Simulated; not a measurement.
**Input and output of a self-consistent single point for CdAu (Pm-3m, 2 atoms in the cell) (unnamed code)**

Method: PBEsol, PAW files made with PBE (plane waves; the unnamed code).

Input:

Unnamed-code input:
```yaml
# CdAu
crystal:
  lattice:
    - [3.33810500, 0.00000000, 0.00000000]
    - [0.00000000, 3.33810500, 0.00000000]
    - [0.00000000, 0.00000000, 3.33810500]
  atoms:
    - { symbol: Cd, position: [0.00000000, 0.00000000, 0.00000000] }
    - { symbol: Au, position: [0.50000000, 0.50000000, 0.50000000] }
kpoints:
  mp_grid: { grid: [7, 7, 7] }
hamiltonian:
  xc: pbesol
  pseudopotentials: { paw: { folder: ./paw }, kind: paw }
scf:
  occupations: { method: gaussian, width: 0.272 }
output:
  forces: true
  eigenvalues: true
  stress: true
```

Log, with long lists cut:

```
WARN basis.ecutwfc = 420 eV, the default
Pseudopotentials: kind: paw
Pseudopotential: Cd, paw, valence charge 20
Pseudopotential: Au, paw, valence charge 19
Crystal: 2 atoms, lattice volume = 37.196 Å³
Basis set: ecut = 420 eV, 739 PW (Γ), exchange–correlation on 48×48×48 points (8 copies of the dense FFT grid, shifted against one another)
Bands: 24, of which v1, the nominal top of the filled ones, is band 20 counted from 1 (19 counted from 0)
Symmetry: 48 space group operations
Space group: Pm-3m (ITA 221), of the structure as read, at distance tolerance 3.3e-5 Å
k-points: 20 of 343
PAW frozen core: Cd, regenerated for the run's functional, and the local potential with it
PAW frozen core: Au, regenerated for the run's functional, and the local potential with it
Initial density: superposition of atomic densities (chi_scale 0.1, normalization cell, long waves kept (reshape's long-wave potential 0.00 eV rms))
Initial wavefunctions: pseudopotential atomic-orbital guess
Eigensolver: davidson
Functional: x = pbesol(κ = 0.804, μ = 0.12345679012345678), c = pbesol(β = 0.046)
SCF iter   1: F=—  HF=-21197.165616 eV  |F-HF|=—  |Δ(HF+E_count)|=         —  Δρ=1.68e-1  dr2=1.60e1  ethr=3.10e-3  ⟨swp⟩=4.3  Hψ=1748  notcnv=0
all-band conjugate gradients solve this SCF's bands
preconditioner: auto → Resta (q_TF=auto, 2.750 Å⁻¹)
SCF iter   2: F=—  HF=-21193.376795 eV  |F-HF|=—  |Δ(HF+E_count)|=    3.79e0  Δρ=2.64e-2  dr2=2.47e-1  ethr=3.10e-3  ⟨swp⟩=3.0  Hψ=1193  notcnv=0  defer=5
SCF iter   3: F=—  HF=-21193.345085 eV  |F-HF|=—  |Δ(HF+E_count)|=   3.17e-2  Δρ=1.41e-2  dr2=5.09e-2  ethr=6.33e-4  ⟨swp⟩=1.1  Hψ=635  notcnv=0  defer=5
SCF iter   4: F=—  HF=-21193.348651 eV  |F-HF|=—  |Δ(HF+E_count)|=   3.57e-3  Δρ=2.01e-3  dr2=8.75e-4  ethr=1.30e-4  ⟨swp⟩=2.0  Hψ=839  notcnv=0  defer=5
SCF iter   5: F=—  HF=-21193.348537 eV  |F-HF|=—  |Δ(HF+E_count)|=   1.14e-4  Δρ=6.11e-4  dr2=9.66e-5  ethr=2.24e-6  ⟨swp⟩=2.0  Hψ=784  notcnv=0  defer=5
SCF iter   6: F=—  HF=-21193.348553 eV  |F-HF|=—  |Δ(HF+E_count)|=   1.59e-5  Δρ=1.40e-4  dr2=8.15e-6  ethr=2.48e-7  ⟨swp⟩=2.0  Hψ=798  notcnv=0  defer=5
SCF iter   7: F=—  HF=-21193.348553 eV  |F-HF|=—  |Δ(HF+E_count)|=   1.01e-7  Δρ=2.13e-5  dr2=2.01e-7  ethr=2.09e-8  ⟨swp⟩=2.0  Hψ=573  notcnv=0  defer=5
SCF iter   8: F=-21193.348553 eV  HF=-21193.348553 eV  |F-HF|=4.69e-9  |Δ(HF+E_count)|=   8.57e-9  Δρ=4.63e-6  dr2=8.98e-9  ethr=2.56e-10  ⟨swp⟩=6.8  Hψ=2038  notcnv=0
SCF 1 converged in 8 iterations: F = -21193.348553 eV  dr2 = 8.98e-9
SCF converged after 8 iterations
Free energy (F): -21193.348553 eV
Harris-Foulkes:  -21193.348553 eV  (|F-HF|=4.69e-9)
Internal energy: -21193.329445 eV  (E = F + TS)
E sigma→0 (E₀):  -21193.338999 eV
Entropy (-TS):   -0.019108 eV (-9.554 meV/atom)
Fermi energy:    17.952931 eV
--- Per-component energies (eV) ---
  E_band       = -591.176593
  E_kinetic    = 1018.300729
  E_local      = -4527.309848  (includes V_loc(G=0)·N_el)
  E_nonlocal   = 222.922420
  E_hartree    = 2052.663408
  E_xc         = -370.348781
  E_vxc        = -457.735151  (∫ρ·V_xc dr)
  E_paw        = -13618.612205  (= ΣΔE_a)
  E_vpaw       = -952.679554  (= ΣTr[D̂ρ^β])
  E_aug_tail   = 0.001961  (compensation charges beyond the density's cutoff)
  E_ewald      = -5971.598618
  E_core_change = 0.651488  (= ΣΔE_core)
  E_smearing   = -0.019108  (= −TS)
  E_closure    = 0.000000  (closes the sum)
  Σ components = -21193.348553   (vs F -21193.348553, Δ=0.00e0)
--- Forces (eV/Å), atoms counted from 1 ---
  atom   1  Cd     0.00000000    -0.00000000    -0.00000000
  atom   2  Au     0.00000000     0.00000000    -0.00000000
  max |Σ_I F_I| component: 2.14e-29 eV/Å
--- Stress (GPa, compression-positive) ---
       -2.371528       0.000000      -0.000000
        0.000000      -2.371528       0.000000
        0.000000       0.000000      -2.371528
  P = ⅓ Tr σ = -2.3715 GPa (-23.715 kbar)
  The stress holds the Pulay correction. Without it, at fixed plane waves, as pw.x and ABINIT print it: P = -2.4111 GPa
--- Band table (eV; the first three rows and the last of 20) ---
  k-point 0: bands = ["-88.0836", "-84.7994", "-45.8783", "-45.8783", "-45.8783", "-39.3802", "-39.3802", "-39.3802", "8.2295", "8.5021", "8.5021", "9.2360", "9.2360", "9.2360", "12.9741", "12.9741", "14.2717", "14.2717", "14.2717", "22.6265", [...]
  k-point 1: bands = ["-88.0835", "-84.7993", "-45.8797", "-45.8781", "-45.8781", "-39.3838", "-39.3801", "-39.3801", "8.5287", "8.5515", "8.6421", "9.2146", "9.2146", "9.2631", "12.9174", "13.0600", "14.0615", "14.0615", "14.2302", "20.5276", [...]
  k-point 2: bands = ["-88.0834", "-84.7992", "-45.8829", "-45.8778", "-45.8778", "-39.3919", "-39.3797", "-39.3797", "8.6681", "8.8150", "9.1676", "9.1676", "9.3257", "9.5467", "12.7841", "13.2339", "13.6444", "13.6444", "14.1354", "17.6282", [...]
  k-point 19: bands = ["-88.0826", "-84.7985", "-45.8845", "-45.8844", "-45.8844", "-39.3955", "-39.3955", "-39.3954", "8.7150", "8.7814", "8.7814", "9.5967", "9.5967", "12.1590", "12.3377", "12.3377", "14.5762", "14.5762", "18.5250", "20.0211", [...]
```

The run converged in 8 iterations.

The starting cell comes from a database of computed structures (which also holds hypothetical and non-ambient phases and stackings), without a prior relaxation at this level. Its lattice was rescaled by a random factor within 2.5 % of one. Spin-orbit coupling is off. The unnamed code's pressure includes its estimate of the finite-basis (Pulay) stress.
